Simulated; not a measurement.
**PbSe: pressure series**

Base system: PbSe in the rock salt structure (space group Fm-3m, No. 225; a = 6.2177 Å).

Cell and atoms are relaxed at each pressure.

Method: DFT with PBE, PAW potentials and a 420 eV plane-wave cutoff, spin-orbit coupling left out, earlier PAW set.

Notes on the quantities. enthalpy: H = E + PV relative to the base's energy.

| variant | band gap | volume per atom | enthalpy |
|---|---|---|---|
| base | 0.44 eV | 30.05 Å³ | – |
| pressure −2 GPa | 0.57 eV | 31.51 Å³ | -0.38 eV/atom |
| pressure −1 GPa | 0.50 eV | 30.73 Å³ | -0.19 eV/atom |
| pressure 1.8 GPa | 0.33 eV | 28.99 Å³ | +0.33 eV/atom |
| pressure 4.2 GPa | 0.19 eV | 27.84 Å³ | +0.76 eV/atom |
| pressure 18 GPa | zero | 23.81 Å³ | +2.96 eV/atom |
| pressure 45 GPa | zero | 20.08 Å³ | +6.62 eV/atom |
| pressure 60 GPa | zero | 18.82 Å³ | +8.44 eV/atom |

The mesh was chosen for an insulator and is coarse for the gapless case. With Pb present, leaving out spin-orbit coupling can change the band edges. Load acts through the strain it causes; cell and atoms are relaxed under it. Whether these cells are dynamically stable was not tested. No other phases were tried under pressure. All final runs are without spin polarisation. Gaps under 0.05 eV, about the width of the smearing, are given as zero. The zero or small gap of PbSe under pressure 4.2 GPa, PbSe under pressure 18 GPa, PbSe under pressure 45 GPa and PbSe under pressure 60 GPa can change with the level of theory.
